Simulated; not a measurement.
## Mg: energy against strain

Mg (hcp, P6_3/mmc, 22.973 Å³/atom at rest, c along z) under a strain ε along a direction in the basal plane (axis x), the other axes held. PBE in a plane-wave DFT program (PAW, default set), 420 eV, 21×21×11 Γ-centred mesh, Fermi-Dirac smearing 0.10 eV; ions are relaxed within the symmetry of each cell.

Here s stands for strain and y for E less E0.

| strain (%) | E less E0 (meV/atom) |
|---|---|
| -3.00 | ? |
| -1.50 | 1.02 |
| -1.00 | 0.43 |
| -0.50 | 0.09 |
| 0.00 | 0.00 |
| 0.50 | 0.15 |
| 1.00 | 0.52 |
| 1.50 | 1.12 |

Q: Using a parabola, estimate the missing y at s = -3.00 from the other rows, showing the fit.

A: Least squares gives y = 0.000 + 0.0386·s + 0.4752·s². Residuals (row less fit): 0.009, -0.007, -0.010, 0.000, 0.012, 0.006, -0.007; standard error 0.010 (degrees of freedom: 4). Twice the quadratic coefficient over the volume, 2 × 0.4752 meV × 10⁴ × 0.1602 / 22.973 Å³, is the elastic constant C11 = 66 ± 0.6 GPa. At the withheld row, y = 0.000 + 0.0386 × (-3.0) + 0.4752 × (-3.0)² = 4.161 meV/atom. The calculation gives 4.43 meV/atom, 0.269 meV/atom above the prediction (6.1 % of the range of y in the table). The row lies outside the fitted rows, so this is an extrapolation. From the scatter of the fitted rows alone, a prediction at this place has a standard error of 0.040 meV/atom, so the miss is 6.7 times that.

One order more, fitted to all 13 runs of the series, follows each within 0.01, so the miss is the next term of a smooth law. In a metal these values are sensitive to mesh and smearing; energies are taken to zero smearing, stresses follow the free energy. Rows are the converged runs of the series near zero and its far end; series whose fitted rows scatter by over a few per cent of the range, as at a crossing or softening among them, aren't shown in this form. Most that stay on the fit to the last digits aren't either.
